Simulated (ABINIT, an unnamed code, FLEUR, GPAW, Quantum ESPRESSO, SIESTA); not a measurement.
One structure in several programs: InF₃ (R-3c, 8 atoms in the cell)

Self-consistent single point.

```
CELL_PARAMETERS angstrom
      2.60214     1.50235     4.90751
     -2.60214     1.50235     4.90751
      0.00000    -3.00469     4.90751
ATOMIC_POSITIONS crystal
  In 0.50000 0.50000 0.50000
  In 0.00000 0.00000 0.00000
  F  0.39571 0.75000 0.10429
  F  0.60429 0.25000 0.89571
  F  0.10429 0.39571 0.75000
  F  0.89571 0.60429 0.25000
  F  0.75000 0.10429 0.39571
  F  0.25000 0.89571 0.60429
```

All programs got the same cell, k-point mesh and kind of occupations (in the unnamed code's words: kpoints.mp_grid.grid = 5 5 5; scf.occupations.method = fermi_dirac; scf.occupations.width = 0.05 eV); potentials, basis and cutoffs are each program's usual ones.

```csv
code,model,pressure (GPa),largest force (eV/Å),gap on the mesh (eV),k-points,cutoff
SIESTA,"LDA PW92, numerical atomic orbitals DZP, PseudoDojo LDA standard norm-conserving potentials (rewritten from UPF to PSML)",-2.90,0.015,3.844,63,grid 300 Ry
ABINIT,"LDA (PW92), PAW (JTH v2.0 LDA PAW)",-4.89,0.225,3.998,19,653 eV
unnamed code,"LDA (PW92), PAW files made with PBE",-5.14,0.204,4.036,19,default
Quantum ESPRESSO,"LDA (PZ), GBRV 1.5 ultrasoft (LDA) pseudopotentials",-5.92,0.257,3.998,19,40 Ry
FLEUR,"LDA (Perdew-Zunger), all-electron FLAPW (FLEUR), scalar-relativistic valence",–,–,4.077,19,Kmax 4.6 1/bohr
GPAW,"LDA (Perdew-Wang 92), GPAW PAW datasets LDA (gpaw-data 1.0.1)",–,0.226,4.027,19,950 eV
```

A dash marks a value that a program does not give, or that is left out as unsure.

Gaps are read on the mesh.

The spread over the programs that give each value: pressure within 3.02 GPa; largest force within 0.242 eV/Å; gap on the mesh within 0.233 eV.

The starting cell comes from a database of computed structures (which also holds hypothetical and non-ambient phases and stackings), without a prior relaxation at this level. On the unnamed code's run: In the base run, with a pressure of about -4 GPa the cell is away from its equilibrium volume at this level.

### Question
Why do the programs differ, and what cannot be compared?

### Answer
Differences of this kind can come from the potentials, where these differ, and from what each basis and cutoff leave unconverged. The zero of total energies and Fermi levels follows the potentials and each program's conventions, so they are not compared here. SIESTA uses small atom-centred bases, whose incompleteness enters pressures, forces and empty levels differently from a plane-wave cutoff. FLEUR treats all electrons, but the usual bases taken here (sphere radii, linearisation, local orbitals, empty states) were not tested for convergence, so the values are no reference for the others. The unnamed code's pressure is given at a fixed set of plane waves, as the other plane-wave codes print theirs; with its correction for the finite basis it is -4.19 GPa (the shift shows how far the cutoff is from converged). The pressure of GPAW is left out: its cutoff lies under the one at which its stress was checked. The same LDA comes in different parametrisations, which differ slightly. The programs reduce the same mesh by symmetry to different extents, which changes the work and not the result. In the pressure, SIESTA lies well apart from all the plane-wave programs. In the gap, SIESTA (by 0.168) lies more than 0.12 eV from the median of the plane-wave programs. In the force vectors, SIESTA (by 0.210) lies more than 0.08 eV/Å from the median of the plane-wave programs.

Left out of this page: CP2K (unsound by tests on forces, stress, charge or solver warnings).

The unnamed code is an electronic-structure program.

Keys are those of the unnamed code.
